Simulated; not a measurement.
The parent structure is MoTe2 (space group P6_3/mmc, No. 194; a = 3.434 Å, c = 13.329 Å; layered, stacked along the Cartesian z axis). Axes: x lies along a and z along c of the hexagonal cell.

Computed with PBEsol-D3(BJ) (plane waves to 420 eV, PAW, no spin-orbit coupling).

Strains are applied to the cell and any free atomic positions relax.

One change was made to it. Results:

The band gap drops by 0.22 eV to 0.11 eV; the pressure (mean of the normal stresses, compression positive) goes from zero to 2.41 GPa; the largest internal atomic displacement is 0.021 Å.

Which change produced these results?
A) uniaxial strain ε_xx = −1.80 %
B) uniaxial strain ε_xx = −3.00 %
C) uniaxial strain ε_xx = −2.40 %

B, uniaxial strain ε_xx = −3.00 %. For comparison, the band gap in the other runs: uniaxial strain ε_xx = −2.40 % gives 0.21 eV; uniaxial strain ε_xx = −1.80 % gives 0.27 eV.

With Te present, leaving out spin-orbit coupling can change the band edges. No phonon test of stability was made. A zero or small gap of MoTe2 under uniaxial strain ε_xx = −3.00 %, MoTe2 under uniaxial strain ε_xx = −2.40 % and MoTe2 under uniaxial strain ε_xx = −1.80 % can be the functional's error rather than a property of the material.

The program is a code for electronic structure.
